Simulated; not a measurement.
**MoS2, thickness series**

Take MoS2 in the 3R-MoS2 type structure (space group R3m, No. 160; layered, stacked along the Cartesian z axis) as the base.

```xyz
3
Lattice="1.5578 0.8994 5.7855 -1.5578 0.8994 5.7855 0.0000 -1.7988 5.7855" Properties=species:S:1:pos:R:3 pbc="T T T"
Mo     0.0000     0.0000     0.0007
S      0.0000     0.0000    13.1296
S      0.0000     0.0000    10.0110
```

Free-standing slabs (3 atom(s) a layer) normal to the stacking axis with 15 Å of vacuum; in-plane cell relaxed.

Method: PBEsol-D3(BJ) (PAW; 420 eV plane waves; scalar-relativistic without spin-orbit coupling).

Notes on the quantities. layer's space group: with vacuum; excess energy per area of both faces: slab less bulk energy over the cell's area: twice a surface energy.

```json
[
 {"case": "base", "band gap": "0.50 eV", "layer's space group": "–", "excess energy per area of both faces": "–", "shortest interatomic distance": "2.380 Å"},
 {"case": "1 layer", "band gap": "…", "layer's space group": "P-6m2 (No. 187)", "excess energy per area of both faces": "…", "shortest interatomic distance": "…"},
 {"case": "2 layers", "band gap": "0.98 eV", "layer's space group": "P3m1 (No. 156)", "excess energy per area of both faces": "0.88 J/m²", "shortest interatomic distance": "2.381 Å"},
 {"case": "3 layers", "band gap": "0.74 eV", "layer's space group": "P3m1 (No. 156)", "excess energy per area of both faces": "0.89 J/m²", "shortest interatomic distance": "2.380 Å"}
]
```

**Question.** Fill in the withheld entries from the trend.

**Answer.** 
- 1 layer, band gap: 1.90 eV
- 1 layer, excess energy per area of both faces: 0.85 J/m²
- 1 layer, shortest interatomic distance: 2.384 Å

Slab and bulk use different k-meshes, which limits the precision of the excess energy. Gaps are Kohn–Sham eigenvalue differences; semilocal functionals usually give less than the measured gap. Whether these cells are dynamically stable was not tested.
